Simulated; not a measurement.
A constructed model of the (110) surface of bcc Nb, a pseudomorphic layer of Fe in the host's stacking (bottom of the slab: a bare face, its two planes held)

Calculation: PBE (plane waves to 420 eV, PAW).

Slab: 7 atoms, 14.3 Å thick at the start; k 14x14x1, smearing 0.1 eV, dipole-corrected; 2 atoms held, the rest relaxed; symmetry of the start imposed; spin-polarised, ending with about 2.3 μB a cell; orders that need a larger cell were not tried, no spin-orbit, no U. It is one candidate, not shown to be the stable structure of the face.

```
Quantity                                                        Value
-----------------------------  --------------------------------------
work function of the top face                                 3.98 eV
energy released by relaxation                                 0.66 eV
magnetic moment of the cell                                   2.26 μB
cost                           about 13 core-minutes (a rough figure)
```
